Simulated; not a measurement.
The reference is K$_{2}$NiO$_{2}$ (space group I4/mmm, No. 139; ferromagnetic).

```
CELL_PARAMETERS angstrom
     -1.95832     1.95832     6.30836
      1.95832    -1.95832     6.30836
      1.95832     1.95832    -6.30836
ATOMIC_POSITIONS crystal
  K  0.65251 0.65251 0.00000
  K  0.34749 0.34749 0.00000
  Ni 0.00000 0.00000 0.00000
  O  0.13339 0.13339 0.00000
  O  0.86661 0.86661 0.00000
```

Cartesian axes are those of the cell as printed.

Method: Kohn–Sham DFT with the PBEsol functional, run with PAW and 420 eV plane waves, no spin-orbit coupling.

It is then changed as follows: uniaxial strain ε_zz = +4.21 %, all other strain components held at zero; the atoms relax in the strained cell.

### Question
Predict the stress tensor and what it implies for the stiffness.

### Answer
Stress of the strained cell less that of the base (GPa, compression positive):
```
   -0.7     0.0     0.0
    0.0    -0.7     0.0
    0.0     0.0    -2.7
```

Then −Δσ_ii/ε with ε = 0.0421 gives secant stiffness values (nonlinear terms included at this strain): C33 ≈ 64 GPa, C13 ≈ 17 GPa and C23 ≈ 17 GPa.

As a check, the harmonic strain energy −½ V₀ Δσ:ε is 6.8 meV/atom; the computed energy rise is 7.6 meV/atom.

Stability against distortions was not tested. No Hubbard U is applied and the magnetic state is the run's own (K2NiO2 ferromagnetic); small cells can't hold the antiferromagnetic order that many such compounds have, so gaps and moments can be off.
